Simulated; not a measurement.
Step 2 of the relaxation of Si on the N site in wurtzite GaN, charge 0: positions (Å) and forces (eV/Å). Computed with PBE, PAW (plane waves to 420 eV). 2×2×2 shifted k-points, spin-polarised from a moment of 1 μB. The relaxation began from the geometry relaxed at the charge before, with small random moves. Other starts of this defect can end lower.

```
96
Lattice="9.6554 0.0000 0.0000 0.0000 11.1491 0.0000 0.0000 0.0000 10.4862" Properties=species:S:1:pos:R:3:forces:R:3 pbc="T T T"
Ga    -0.0029     1.8531     5.2044    0.3499    0.2973   -0.0732
Ga     0.0221     3.9540     2.7347   -0.0674    0.2935   -0.3387
Ga     1.7905     0.8067     2.7626    0.2363   -0.5700    0.0198
Ga     1.6397     4.6743     5.2630    0.0838    0.0534    0.0477
Si     0.0201     1.8795     1.9310   -0.1405    0.1528   -0.1176
N      0.0072     3.7950     4.6800   -0.0798   -0.2461    0.1926
N      1.6653     0.8813     4.7038    0.0594    0.2370    0.0109
N      1.6512     4.7506     1.9576    0.1751   -0.3088    0.3436
Ga    -0.0494     1.8523    10.1780    0.2443    0.1693   -0.0761
Ga    -0.0003     3.7528     7.7852    0.0525    0.0496    0.0999
Ga     1.6288     0.9134     7.7960    0.0609   -0.0550    0.0535
Ga     1.5861     4.6641    10.4897    0.1703   -0.1934   -0.1501
N     -0.0010     1.8581     7.1930   -0.0110    0.0144    0.0010
N      0.0014     3.7866     9.7409   -0.1217   -0.2027   -0.1501
N      1.6524     0.8897     9.7617   -0.1829    0.2996   -0.0970
N      1.6398     4.6652     7.2196    0.0001   -0.0774   -0.0257
Ga     0.0045     7.4310     5.2431   -0.0196   -0.0311    0.0577
Ga     0.0117     9.2876     2.6209   -0.0612    0.0115   -0.0568
Ga     1.6359     6.5551     2.6219    0.0442    0.1602    0.0305
Ga     1.6212    10.1750     5.2734    0.0465   -0.1227    0.0120
N      0.0020     7.4385     1.9778   -0.0072    0.0084   -0.0015
N      0.0085     9.2863     4.5903    0.0002    0.0199    0.0349
N      1.6212     6.5239     4.5974    0.0059   -0.0242   -0.0017
N      1.6611    10.1236     1.9687    0.0283    0.4249    0.1751
Ga     0.0029     7.4397    10.4919   -0.0127   -0.0452   -0.0086
Ga    -0.0006     9.2795     7.8766    0.0449   -0.0623   -0.0156
Ga     1.6141     6.5103     7.8732    0.0228    0.0302    0.0212
Ga     1.6125    10.2326    10.4856    0.0762   -0.2607   -0.0153
N      0.0033     7.4250     7.2215   -0.0181    0.0366   -0.0537
N     -0.0008     9.2948     9.8457    0.0782    0.0217    0.0199
N      1.6128     6.5119     9.8406   -0.0288    0.1370   -0.0192
N      1.6111    10.1837     7.2269    0.0174    0.0480    0.0054
Ga     3.2596     1.8724     5.2769   -0.1696   -0.0076   -0.0001
Ga     3.2317     3.7130     2.6205   -0.3616    0.1920   -0.0374
Ga     4.8233     0.9233     2.6238    0.2750   -0.2728    0.1278
Ga     4.8362     4.6374     5.2455   -0.0583    0.0516    0.0042
N      3.2822     1.8504     1.9731   -0.4972    0.1027    0.0520
N      3.2210     3.7150     4.5938    0.0329   -0.0399   -0.0011
N      4.8333     0.9245     4.5951    0.0667   -0.0036   -0.0389
N      4.8274     4.6267     1.9769    0.2670   -0.1615    0.0345
Ga     3.2037     1.8514    10.4926    0.0381   -0.0591   -0.2464
Ga     3.2247     3.7206     7.8884   -0.0261   -0.0014   -0.0108
Ga     4.8299     0.9264     7.8833   -0.0593   -0.0500   -0.0335
Ga     4.8252     4.6341    10.4969    0.0186    0.0045   -0.0401
N      3.2407     1.8710     7.2294   -0.0174    0.0020    0.0074
N      3.2130     3.7077     9.8584   -0.0947    0.0831    0.0417
N      4.8239     0.9195     9.8449   -0.0657    0.0721    0.0783
N      4.8277     4.6402     7.2205    0.0544   -0.0359    0.0256
Ga     3.2334     7.4264     5.2566    0.0197    0.0044   -0.0513
Ga     3.2606     9.2474     2.6284   -0.0054   -0.0582   -0.0154
Ga     4.8331     6.4645     2.6256   -0.0338    0.0711   -0.0033
Ga     4.8293    10.2174     5.2499    0.0207    0.0070    0.0509
N      3.2589     7.4227     1.9731    0.0072    0.0015   -0.0411
N      3.2385     9.2774     4.5990   -0.0532    0.0023    0.0430
N      4.8334     6.4910     4.5984   -0.0078   -0.0138    0.0393
N      4.8301    10.2182     1.9730    0.0134    0.0985    0.0372
Ga     3.2246     7.4258    10.4869    0.0334    0.0068    0.0184
Ga     3.2293     9.2806     7.8764   -0.0043   -0.0009   -0.0097
Ga     4.8305     6.4920     7.8711   -0.0078    0.0326   -0.0344
Ga     4.8212    10.2134    10.4840    0.0738   -0.0260   -0.0041
N      3.2274     7.4286     7.2220    0.0163    0.0078    0.0427
N      3.2271     9.2807     9.8399   -0.1151    0.0235    0.0427
N      4.8274     6.4870     9.8374    0.0154    0.0109    0.0458
N      4.8301    10.2231     7.2207   -0.0276    0.0084   -0.0063
Ga     6.4199     1.8700     5.2568   -0.0258    0.0666    0.0459
Ga     6.4737     3.7054     2.6092   -0.3100    0.2605    0.1537
Ga     7.8595     0.7565     2.7044   -0.1379   -0.1205    0.1581
Ga     8.0214     4.6761     5.2601    0.0140    0.0732    0.0039
N      6.4053     1.8585     1.9686    0.2034   -0.2343   -0.0903
N      6.4441     3.7165     4.5925    0.0254   -0.0868   -0.0942
N      8.0254     0.9013     4.6723   -0.2532   -0.0659   -0.3098
N      7.9942     4.7416     1.9733    0.3818   -0.3304   -0.0148
Ga     6.4414     1.8355    10.4629    0.0440    0.1168    0.0062
Ga     6.4384     3.7177     7.8773   -0.0509    0.0522   -0.0155
Ga     8.0194     0.9057     7.7691   -0.0294   -0.0522    0.0624
Ga     8.0503     4.6454    10.4845    0.1365    0.1927   -0.0453
N      6.4119     1.8692     7.2168    0.0674    0.0121   -0.1256
N      6.4471     3.7140     9.8489   -0.1093   -0.1576    0.0416
N      7.9900     0.8798     9.7169   -0.1723    0.0651   -0.1192
N      8.0211     4.6614     7.2143   -0.0262    0.0456    0.0109
Ga     6.4310     7.4309     5.2509   -0.0302   -0.0266    0.0243
Ga     6.3961     9.2425     2.6231   -0.0202   -0.1168    0.0044
Ga     8.0265     6.5470     2.6168   -0.0074    0.2740    0.1143
Ga     8.0498    10.1766     5.2523   -0.0341   -0.1234    0.0423
N      6.4059     7.4160     1.9648   -0.0135    0.0725    0.0622
N      6.4258     9.2802     4.5961    0.0393    0.0648   -0.0162
N      8.0393     6.5285     4.5951    0.0463   -0.0696   -0.0168
N      7.9986    10.1237     1.9729    0.0305    0.0025   -0.2319
Ga     6.4312     7.4267    10.4871   -0.0234   -0.0146   -0.0854
Ga     6.4277     9.2790     7.8681   -0.0018    0.0079   -0.0041
Ga     8.0440     6.5145     7.8744    0.0091   -0.0446   -0.0149
Ga     8.0419    10.2177    10.4493   -0.1226   -0.1061    0.3030
N      6.4325     7.4287     7.2202   -0.0283   -0.0110   -0.0040
N      6.4241     9.2801     9.8344    0.0394    0.0216    0.0310
N      8.0463     6.5231     9.8382   -0.0073   -0.1461    0.0828
N      8.0465    10.1785     7.2057   -0.0268    0.0602   -0.0019
```

The cell's energy here lies 0.11 eV above the relaxed end, reached after 8 steps.
